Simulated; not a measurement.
**WO$_{3}$ under load (space group P4/mmm): band-edge transport data**

Input:

```yaml
crystal:
  lattice:
    - [3.79975, 0.00000, 0.00000]
    - [0.00000, 3.79975, 0.00000]
    - [0.00000, 0.00000, 3.79350]
  atoms:
    - { symbol: W, position: [0.00000, 0.00000, 0.00000] }
    - { symbol: O, position: [0.00000, 0.00000, 0.50000] }
    - { symbol: O, position: [0.50000, 0.00000, 0.00000] }
    - { symbol: O, position: [0.00000, 0.50000, 0.00000] }
```

The numbers are results of PBEsol with spin-orbit coupling, rigid bands (plane waves, PAW), not measurements. Condition of this run: uniaxial stress zz = 1 GPa (compression positive) (the target of the relaxation). Cell: cell and atoms relaxed with PBEsol, then loaded as said.

The band gap is 0.40 eV. The electron conductivity mass (300 K, dilute) is 0.26 mₑ. The hole conductivity mass (300 K, dilute) comes out as 1.90 (x), 1.90 (y), 2.2 (z) mₑ and the effective density of states N_c (300 K) is 7.3e18 cm⁻³. The effective density of states N_v (300 K) is 6.5e20 cm⁻³, the density-of-states mass, electrons is 0.44 mₑ and the density-of-states mass, holes is 8.7 mₑ. The Seebeck coefficient, n-type 1e19 cm⁻³, 300 K comes out as -218 μV/K and the best n-type power factor at 300 K for τ = 10 fs (best axis; densities from 1e16 to 1e21 cm⁻³ tried, whether or not they can be reached) is 24 μW/(cm·K²) at 3e20 cm⁻³. The Seebeck coefficient, p-type 1e19 cm⁻³, 300 K is 570 μV/K.

Rigid bands; masses and Seebeck coefficients take one relaxation time τ for all states and one kind of carrier; polarons and phonon drag are left out.

WO3 under load (space group P4/mmm) is not the form stable at room temperature and pressure; it is a metastable, high-pressure, high- or low-temperature or hypothetical form.
